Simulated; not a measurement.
Step by step: surface energy of the Cu(100) slab, the mean of its two faces

This concerns the surface energy of the Cu(100) slab, the mean of its two faces. Reaction: 8 Cu (fcc) → cell A.

A: a slab of Cu (fcc, Fm-3m) cut along (100), 8 atoms, square cell of 2.57 Å (6.6 Å²), symmetry P4/nmm, 12.6 Å thick under 16 Å of vacuum, in-plane vectors held at the crystal's; planes from bottom to top: Cu × 8; all atoms within 0.5 Å of the crystal's sites, so no reconstruction; spin state with PBE: run without spin.

Setting: static, neutral cells (PAW) whose structures rest at the PBE level. The program runs with its PAW set soft_1. A dispersion term (D3(BJ), or D4 for r2SCAN) was computed beside these levels and is taken off wherever the name lacks it.

Total energies of the cells in eV, at zero smearing width. They compare only within one column; the weights balance every element.

| cell | atoms | weight | PBE |
|---|---|---|---|
| A: Cu(100) slab | 8 | +1 | -53000.25126 |
| Cu (fcc) | 1 | −8 | -6625.18377 |

PBE: (-53000.25126) − 8 × (-6625.18377) = 1.2189 eV; dividing by 2 × 6.585 Å² and converting at 16.022 J/m² per eV/Å² gives 1.48 J/m².
